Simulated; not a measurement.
Input and output of a zone-centre phonon calculation for Nb₃Rh (Pm-3n, 8 atoms in the cell).

Method of the run: LDA (PW92), default PAW files made with PBE (plane waves).

```
CELL_PARAMETERS angstrom
      5.14560     0.00000     0.00000
      0.00000     5.14560     0.00000
      0.00000     0.00000     5.14560
ATOMIC_POSITIONS crystal
  Nb 0.25000 0.00000 0.50000
  Nb 0.75000 0.00000 0.50000
  Nb 0.50000 0.75000 0.00000
  Nb 0.50000 0.25000 0.00000
  Nb 0.00000 0.50000 0.75000
  Nb 0.00000 0.50000 0.25000
  Rh 0.00000 0.00000 0.00000
  Rh 0.50000 0.50000 0.50000
```

Reference input (self-consistent single point, DFT, LDA (PW92), plane waves, default PAW files made with PBE): basis.ecutwfc = 420 eV; kpoints.mp_grid.grid = 7 7 7; hamiltonian.xc = lda; hamiltonian.pseudopotentials = {kind: paw} (the program's default PAW files); scf.occupations.method = gaussian; scf.occupations.width = 0.1 eV. This run's input differs from it in these lines:

Input:
```diff
@@ -15,3 +15,3 @@
 basis:
-  ecutwfc: 420.0
+  ecutwfc: 295.0
 kpoints:
@@ -23,6 +23,4 @@
   occupations: { method: gaussian, width: 0.1 }
-output:
-  forces: true
-  eigenvalues: true
-  stress: true
+phonons:
+  method: dfpt
```

Output (repeated stretches shortened):

```
SCF iter   1: F=—  HF=-39214.104339 eV  |F-HF|=—  |Δ(HF+E_count)|=         —  Δρ=1.76e-2  dr2=5.06e-1  ethr=1.77e-3  ⟨swp⟩=4.0  Hψ=13264  notcnv=0
all-band conjugate gradients solve this SCF's bands
preconditioner: auto → Kerker (q_TF=auto, 2.641 Å⁻¹)
SCF iter   2: F=—  HF=-39214.052762 eV  |F-HF|=—  |Δ(HF+E_count)|=   5.16e-2  Δρ=6.43e-3  dr2=6.48e-2  ethr=4.52e-4  ⟨swp⟩=1.9  Hψ=5217  notcnv=0  defer=13
   [... lines left out ...]
SCF iter   6: F=—  HF=-39214.045452 eV  |F-HF|=—  |Δ(HF+E_count)|=   1.86e-6  Δρ=5.20e-6  dr2=3.08e-8  ethr=1.25e-9  ⟨swp⟩=1.6  Hψ=4306  notcnv=0  defer=13
SCF iter   7: F=—  HF=-39214.045452 eV  |F-HF|=—  |Δ(HF+E_count)|=   3.01e-9  Δρ=1.84e-6  dr2=5.16e-9  ethr=2.75e-11  ⟨swp⟩=2.1  Hψ=6009  notcnv=0  defer=19
SCF iter   8: F=—  HF=-39214.045452 eV  |F-HF|=—  |Δ(HF+E_count)|=  5.82e-10  Δρ=1.51e-7  dr2=1.98e-11  ethr=4.61e-12  ⟨swp⟩=2.0  Hψ=5362  notcnv=0  defer=19
SCF iter   9: F=-39214.045452 eV  HF=-39214.045452 eV  |F-HF|=0.00e0  |Δ(HF+E_count)|=    0.00e0  Δρ=2.06e-8  dr2=4.05e-13  ethr=1.00e-12  ⟨swp⟩=8.5  Hψ=17005  notcnv=0
SCF 1 converged in 9 iterations: F = -39214.045452 eV  dr2 = 4.05e-13
DFPT response loops at Γ: preconditioner auto → Kerker (q_TF=auto, 2.641 Å⁻¹) (partly filled bands, converged f_vac=0.000) …
Free energy (F): -39214.045452 eV
Internal energy: -39214.009304 eV  (E = F + TS)
E sigma→0 (E₀):  -39214.027378 eV
Entropy (-TS):   -0.036148 eV (-4.518 meV/atom)
Fermi energy:    18.599619 eV
--- Phonons (Γ-DFPT): 3 representative perturbations + reference, on 64 of 343 k-points (Σ response iterations 10) ---
  k mesh reduced under 4 symmetry operations, with k and −k counted as one. Each operation leaves every solved displacement unchanged or reverses it
  ASR residual: 2.959e-5 → 0.000e0 eV/Å²; symmetrization residual: 1.739e-5 eV/Å²
  ASR residual per site (eV/Å²): 2.96e-5 2.96e-5 2.96e-5 2.96e-5 2.96e-5 2.96e-5 1.71e-5 1.71e-5
  Γ frequencies (cm⁻¹): 0.00 0.00 0.00 99.46 99.46 99.46 108.77 108.77 108.77 125.92 125.92 125.92 153.03 153.03 153.03 168.37 168.37 168.37 192.07 192.07 192.07 264.21 264.21 269.72
  non-analytic LO–TO correction: not included (Born effective charges unavailable; polar crystals: no LO–TO splitting at Γ)
```

The run converged in 9 iterations. 

Summary of the result:
Free energy E − TS (on the zero of these files): -39214.0455 eV
Fermi level (on the code's own zero): 18.60 eV
Zone-centre frequencies (cm⁻¹; negative means imaginary): 0, 0, 0, 99, 99, 99, 109, 109, 109, 126, 126, 126, 153, 153, 153, 168, 168, 168, 192, 192, 192, 264, 264, 270

The starting cell comes from a database of computed structures (which also holds hypothetical and non-ambient phases and stackings), without a prior relaxation at this level. Its lattice was rescaled by up to half a per cent. Spin polarisation is off. The cutoff lies below the one recommended for these files.

Cost on one core of a shared machine: roughly 2 min.
